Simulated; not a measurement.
Consider this model of amorphous Si30N42H4 on rock-salt TiN (001). The frame is taken from a snapshot of dynamics held at 300 K (mean kinetic temperature of the stretch 374 K), run with the CHGNet potential and a short-range wall. N atoms were pushed apart under 1.9 Å during the dynamics, to hinder bonds among them. The film was packed at a set density and make-up, and crystal atoms are held in the hot stages. The stretch lasted under a few ps.

```xyz
148
Lattice="9.0090 0.0000 0.0000 0.0000 9.0090 0.0000 0.0000 0.0000 19.4028" Properties=species:S:1:pos:R:3 pbc="T T T"
N      1.5587     1.3936     0.1333
N      1.3707     4.5047     0.3410
N      1.4693     7.5313     0.3600
N      4.5661     1.4770     0.4357
N      4.4747     4.4803     0.1661
N      4.3633     7.4519     0.0277
N      7.4688     1.3974     0.3681
N      7.5796     4.3704     0.2909
N      7.4765     7.3812     0.4191
N      8.9698     8.9010     2.4807
N      0.0321     2.9461     2.3888
N      8.9203     5.9908     2.6150
N      3.0784     8.8760     2.6085
N      2.9818     2.9812     2.3029
N      2.9288     5.9868     2.3455
N      5.9710     8.9790     2.2925
N      6.0668     3.2062     2.3050
N      5.9780     6.0568     2.2404
N      1.5333     1.4334     4.5755
N      1.5255     4.3513     4.4732
N      1.5793     7.4251     4.7070
N      4.5242     1.4991     4.5587
N      4.5583     4.3483     4.4290
N      4.6179     7.4367     4.4006
N      7.4173     1.4889     4.4901
N      7.4826     4.4989     4.5483
N      7.4556     7.4694     4.6992
N      0.1084     8.8546     6.6026
N      0.0282     2.7989     6.5710
N      9.0015     5.8876     6.6651
N      2.9338     8.7984     6.9908
N      2.9162     2.9140     6.6103
N      2.9638     5.8684     6.5803
N      5.9856     8.7715     6.7129
N      5.8339     2.9105     6.6115
N      5.9127     5.7286     6.5856
Ti     0.0061     8.9169     0.4719
Ti     8.9125     2.8866     0.2396
Ti     8.9185     5.9591     0.1043
Ti     3.0829     8.9545     0.4290
Ti     3.1023     2.9128     0.1387
Ti     2.8452     5.9244     0.2378
Ti     6.1321     0.0197    19.2858
Ti     6.1128     2.9128     0.0543
Ti     6.0468     5.9908     0.1716
Ti     1.5494     1.5390     2.4677
Ti     1.3240     4.4955     2.3181
Ti     1.5174     7.5197     2.4471
Ti     4.4899     1.5292     2.3726
Ti     4.4170     4.4835     2.1985
Ti     4.5968     7.6433     2.2126
Ti     7.4279     1.5569     2.5080
Ti     7.5559     4.5510     2.4291
Ti     7.3929     7.4700     2.4330
Ti     0.0171     0.0641     4.5424
Ti     9.0090     2.8786     4.4852
Ti     0.0839     5.9816     4.6032
Ti     3.0504     8.8154     4.6055
Ti     3.0627     2.9745     4.4174
Ti     3.0697     5.8276     4.4279
Ti     6.0601     8.9565     4.4356
Ti     5.9976     3.0406     4.4403
Ti     6.0030     5.9386     4.4136
Ti     1.3273     1.3741     6.9136
Ti     1.3932     4.2389     6.4490
Ti     1.3847     7.3561     6.7933
Ti     4.3448     1.2739     6.6001
Ti     4.4066     4.3525     6.7940
Ti     4.5425     7.2068     6.6303
Ti     7.5241     1.3992     6.5774
Ti     7.6720     4.4648     6.6696
Ti     7.5741     7.2894     6.8320
Si     0.1099     7.0919     9.6604
Si     1.6336     1.5126    17.7217
Si     2.9812     4.2910    16.6406
Si     6.7274     0.4021    14.1142
Si     0.2792     3.9108    14.7848
Si     3.8545     1.3213    13.8653
Si     7.2032     4.9654    14.7018
Si     7.1116     7.6287    16.6105
Si     8.2099     2.3568     9.3069
Si     0.3820     6.3040    12.7022
Si     8.9391     1.9121    12.3755
Si     7.6095     1.9994    16.5901
Si     1.8817     8.7596    15.7243
Si     1.9575     4.8478    10.5089
Si     1.0949     6.2239    16.5283
Si     6.7601     7.4415    11.4351
Si     5.3385     7.0275    14.3675
Si     4.6196     4.1983    14.0407
Si     4.5997     0.6791    11.0180
Si     4.1230     7.5476    17.6823
Si     6.5725     2.7720    12.2949
Si     2.1064     8.9333    12.9075
Si     4.7959     5.7340     9.7211
Si     7.8097     4.7918    10.2256
Si     2.0595     3.4001    12.6069
Si     3.0059     6.1182    12.4492
Si     3.0887     8.2974     8.7576
Si     6.2652     8.6761     8.7835
Si     5.9423     3.0382     8.3681
Si     1.8489     1.5572    10.2128
N      4.6155     7.2771     8.7292
N      6.3300     5.7629    10.6444
N      1.0843     0.8832    11.7158
N      5.2414     2.3321    11.1364
N      8.6667     5.3737    13.9527
N      6.1702     4.0904    13.3625
N      4.5365     4.1247    15.7400
N      0.8115     2.8531    13.5151
N      2.9089     5.9644    17.3853
N      7.6838     7.7265     8.8441
N      3.7633     0.3384    12.4850
N      1.7737     7.3198    12.8338
N      8.1593     3.0121    11.0834
N      3.4196     5.7194    10.7450
N      8.4378     7.1006    11.5206
N      2.9036     8.8537    17.1483
N      5.7407     7.9514    17.5221
N      4.8304     4.3072     8.8481
N      0.3645     5.3906     9.8713
N      6.2818     7.8398    13.1384
N      1.4843     4.5445    15.8360
N      6.1949     2.3537    17.4818
N      7.4939     3.8769     8.7267
N      6.4772     6.3171    15.5623
N      6.7113     1.4632     8.8171
N      4.2115     5.8795    13.6533
N      3.5761     2.9471    13.3412
N      3.3115     0.7000     9.7839
N      7.3574     1.3712    12.8744
N      0.0198     1.6829    17.4228
N      2.3650     0.6527    14.4310
N      5.8492     8.6642    10.5914
N      2.1860     3.1456    10.8227
N      8.6989     6.4790    17.5761
N      1.5476     7.5960     9.0007
N      5.2784     1.0986    14.6855
N      1.6487     5.0942    12.3155
N      0.9603     7.4416    15.4492
N      7.8058     3.4433    15.5254
N      7.5292     0.1420    15.7011
N      0.6734     1.7362     8.9785
N      2.8250     2.8362    17.5637
H      5.3786     2.2977    16.8569
H      5.4695     4.0947    16.2830
H      5.1742     1.0158    15.7155
H      4.5805     3.1135    11.1487
```

Computed with PBE, scalar-relativistic without spin-orbit coupling (plane waves to 420 eV, PAW). Sampling: a 2×2×1 Γ-centred mesh; Fermi-Dirac width 0.1 eV; no spin polarisation.

Task: What static pressure (without the ions' kinetic part) does the frame have on this sampling and cutoff?

Result: -1.83 GPa

Task: List the forces that the calculation returns.

Result: 
```csv
atom,Fx,Fy,Fz
N1,0.17,-0.01,-0.13
N2,0.30,-0.26,-1.03
N3,0.01,-0.61,0.19
N4,-0.08,-0.19,-1.93
N5,0.21,-0.24,-0.58
N6,0.08,-0.19,1.11
N7,0.75,0.37,-0.18
N8,-0.96,1.02,-0.99
N9,0.37,1.55,-0.86
N10,0.37,1.24,-0.58
N11,-0.97,-0.15,-0.83
N12,1.05,0.54,-2.44
N13,-0.98,1.72,-2.12
N14,0.04,0.42,-0.05
N15,0.51,-0.25,-0.40
N16,0.92,0.96,0.30
N17,-0.98,-2.29,0.31
N18,-0.38,-1.23,-0.03
N19,0.12,-0.26,-0.16
N20,-0.53,1.00,0.10
N21,-0.56,-0.04,-1.09
N22,-0.09,-0.92,0.06
N23,-0.98,1.61,0.35
N24,-1.09,-0.09,0.83
N25,0.93,-0.25,1.23
N26,0.79,-0.59,0.05
N27,0.81,-0.44,-1.08
N28,-1.70,0.81,0.32
N29,-1.38,1.14,0.44
N30,0.65,-0.64,1.22
N31,0.93,0.40,0.86
N32,0.30,-0.94,0.44
N33,0.60,-0.67,0.15
N34,-0.06,0.91,2.03
N35,1.26,-0.70,1.27
N36,1.30,1.39,0.01
Ti37,-0.64,-0.21,-0.02
Ti38,0.46,0.20,0.91
Ti39,-0.08,0.74,-1.13
Ti40,-1.56,0.64,0.20
Ti41,0.23,0.75,0.54
Ti42,-0.51,-0.12,0.44
Ti43,-0.64,-0.26,1.41
Ti44,-0.81,0.26,0.62
Ti45,-0.33,-0.61,1.71
Ti46,0.21,-1.30,-0.67
Ti47,1.84,-0.06,1.29
Ti48,-0.04,-1.18,0.60
Ti49,0.42,-0.57,1.46
Ti50,0.60,0.06,1.02
Ti51,-1.11,-2.21,0.88
Ti52,0.45,-0.77,-1.58
Ti53,-0.61,-0.74,-0.23
Ti54,1.50,0.05,0.42
Ti55,-0.31,-1.44,-0.14
Ti56,-0.48,0.18,-0.01
Ti57,-0.70,0.27,-0.12
Ti58,-0.13,0.53,-0.03
Ti59,-0.51,-0.87,0.71
Ti60,-0.17,0.81,0.24
Ti61,-0.65,-0.14,1.52
Ti62,-0.16,-0.88,0.57
Ti63,-0.35,0.17,0.81
Ti64,0.73,0.34,-0.71
Ti65,1.85,1.44,0.28
Ti66,0.80,-0.43,-0.61
Ti67,-0.02,0.87,-1.28
Ti68,-1.44,1.20,-0.70
Ti69,0.07,-0.52,-0.74
Ti70,-0.26,-0.75,-1.35
Ti71,-1.62,-0.35,-1.56
Ti72,-0.48,0.72,-1.59
Si73,-1.12,1.78,0.55
Si74,2.19,0.76,0.63
Si75,1.10,0.11,0.71
Si76,0.22,-3.48,0.95
Si77,1.59,0.23,0.29
Si78,-0.54,0.61,-0.29
Si79,-1.22,-0.59,-0.12
Si80,2.22,-0.92,-1.09
Si81,-1.74,-0.24,0.88
Si82,-0.23,0.41,1.36
Si83,-1.09,0.40,-0.25
Si84,0.25,-0.90,-1.12
Si85,0.79,-1.97,2.43
Si86,-1.44,-0.85,-0.23
Si87,0.73,-0.95,1.60
Si88,-1.60,-0.85,1.23
Si89,-0.82,1.12,0.43
Si90,-1.29,-0.14,-0.29
Si91,-0.71,1.28,0.37
Si92,-2.89,-0.68,-1.70
Si93,-1.40,0.53,-2.41
Si94,0.16,1.14,-2.78
Si95,1.52,1.01,-0.64
Si96,-1.87,-1.11,-0.24
Si97,2.54,-0.16,-1.56
Si98,1.43,2.08,0.41
Si99,-0.16,-0.61,-0.18
Si100,-0.43,-0.14,0.77
Si101,-0.20,0.66,1.22
Si102,-0.62,0.04,0.22
N103,-0.64,0.68,0.30
N104,0.85,0.80,0.41
N105,1.02,-1.01,0.30
N106,1.58,0.45,1.59
N107,-0.36,-0.45,-0.05
N108,1.33,-0.14,0.56
N109,0.49,-0.27,0.95
N110,-2.08,-0.96,1.10
N111,-0.13,0.73,0.21
N112,1.04,-1.06,-0.08
N113,-0.34,-0.72,-1.15
N114,1.17,0.06,-0.43
N115,-1.49,0.67,0.83
N116,-0.19,0.76,0.91
N117,0.97,0.65,-1.22
N118,-0.46,0.80,0.61
N119,1.62,0.39,0.12
N120,-0.49,-1.93,-1.90
N121,1.69,-1.00,-0.06
N122,0.70,0.50,0.62
N123,-0.52,0.73,-0.65
N124,0.10,-0.58,0.22
N125,0.11,-0.09,0.89
N126,0.30,-1.27,-1.46
N127,1.00,0.35,-0.91
N128,-1.13,-0.77,-1.18
N129,-0.54,2.29,0.70
N130,0.19,-0.33,-0.02
N131,1.64,0.68,0.30
N132,0.12,0.57,0.36
N133,-0.53,0.60,0.46
N134,1.25,-0.84,-0.62
N135,-0.16,0.76,0.75
N136,-0.79,0.13,-0.67
N137,1.04,0.42,-0.44
N138,-0.30,0.83,1.32
N139,-0.12,-2.38,-0.48
N140,0.65,1.49,-1.06
N141,0.41,0.52,-0.52
N142,-0.64,1.16,-0.84
N143,2.05,-0.88,-0.14
N144,-0.77,-0.54,0.14
H145,-0.12,0.28,0.64
H146,-2.06,-0.01,-0.55
H147,0.12,-0.13,-0.73
H148,-0.28,-0.42,-0.22
```
(forces in eV/Å)
